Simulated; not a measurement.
# Migration barriers: interstitial H in hcp Os, neutral cell

Defect migration in hcp Os: interstitial H, neutral cell. All values below come from PBE, PAW (plane waves to 420 eV).

Cell of 36 host sites held at the relaxed PBE lattice; a 2×2×2 k-point mesh shifted by half a step along c; Fermi-Dirac width 0.10 eV, spin-restricted; finite-size errors left in. Static, classical nuclei. Spin-orbit coupling is left out. Sites that were not tried may lie lower.

Barriers: single points on a 4×4×3 k-point mesh shifted by half a step along c at the bands' geometries.

```csv
Route,Start site over the lowest site run (eV),Hop (Å),Forward barrier (eV),Backward barrier (eV),Neighbours at the start,Neighbours at the saddle,Saddle order,"Forward, on the band's own sampling (eV)"
one H atom jumps by itself,0.00,2.17,0.43,0.43,"3 Os at 1.96, 3 Os at 1.97 Å",3 Os at 1.69 Å,"inconclusive, on a symmetry element",0.40
```

Paths come from nudged elastic bands with a climbing image.  A band can be held on a symmetry element, so unchecked saddle points there may be too high.

The whole set of runs took very roughly 2.5 core-hours.
